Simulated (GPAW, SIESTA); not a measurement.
A SIESTA input for a self-consistent single point of LiAlO2 (R-3m, 4 atoms in the cell) (DFT, GGA PBEsol, numerical atomic orbitals TZP, PseudoDojo PBEsol standard norm-conserving potentials (rewritten from UPF to PSML)):

```
# files in the folder: Li.psml Al.psml O.psml (PseudoDojo PBEsol standard)
SystemName  LiAlO2
SystemLabel lialo2

NumberOfAtoms                4
NumberOfSpecies              3
%block ChemicalSpeciesLabel
  1 3 Li
  2 13 Al
  3 8 O
%endblock ChemicalSpeciesLabel
LatticeConstant              4.974338 Ang
%block LatticeVectors
     0.280763993    0.162099158    0.945989195
    -0.280763993    0.162099158    0.945989195
     0.000000000   -0.324198315    0.945989195
%endblock LatticeVectors
AtomicCoordinatesFormat      Fractional
%block AtomicCoordinatesAndAtomicSpecies
     0.000000000    0.000000000    0.000000000  1
     0.500000000    0.500000000    0.500000000  2
     0.238603000    0.238603000    0.238603000  3
     0.761397000    0.761397000    0.761397000  3
%endblock AtomicCoordinatesAndAtomicSpecies

XC.functional                GGA
XC.authors                   PBEsol
PAO.BasisSize                TZP
PAO.EnergyShift              0.005 Ry
PAO.Polarization.NonPerturbative true
MeshCutoff                   400 Ry
%block kgrid.MonkhorstPack
    9   0   0  0.0
    0   9   0  0.0
    0   0   9  0.0
%endblock kgrid.MonkhorstPack
OccupationFunction           FD
ElectronicTemperature        10 K

MaxSCFIterations             150
SCF.Mixer.Method             Pulay
SCF.Mixer.Weight             0.2
SCF.Mixer.History            8
SCF.DM.Tolerance             1.0E-04
Diag.ParallelOverK           true
WriteForces                  true
```

### Question
Give the GPAW input for the same structure, mesh and functional, with fixed occupations in place of the 10 K Fermi–Dirac smearing (the crystal has a gap).

### Answer
This is the input that was run; spellings and numerical settings could be chosen otherwise.

```python
from ase import Atoms
from ase.units import GPa
from gpaw import GPAW, PW

atoms = Atoms(['Li', 'Al', 'O', 'O'],
              cell=[[1.396615, 0.806336, 4.705670],
                    [-1.396615, 0.806336, 4.705670],
                    [0.000000, -1.612672, 4.705670]],
              positions=[[0.000000, 0.000000, 0.000000],
                         [0.000000, 0.000000, 7.058505],
                         [-0.000000, 0.000000, 3.368361],
                         [-0.000000, -0.000000, 10.748649]],
              pbc=True)

calc = GPAW(mode=PW(900),
            xc='PBEsol',
            kpts=(9, 9, 9),
            occupations={'name': 'fixed-uniform'},
            nbands=-4,
            convergence={'bands': -2},
            symmetry={'symmorphic': False, 'tolerance': 0.0005},
            maxiter=100,
            txt='-')

atoms.calc = calc

energy = atoms.get_potential_energy()
print('Energy (eV):', round(energy, 6))
forces = atoms.get_forces()
print('Forces (eV/Ang):')
print(forces.round(5))
stress = atoms.get_stress()
print('Stress (GPa, Voigt):', (stress / GPa).round(4))
```

Basis settings and potentials, where a program has them, do not carry over. This input uses DFT PBEsol, plane waves, GPAW PAW datasets PBEsol (made by gpaw-setup).

The starting cell comes from a database of computed structures (which also holds hypothetical and non-ambient phases and stackings), without a prior relaxation at this level.
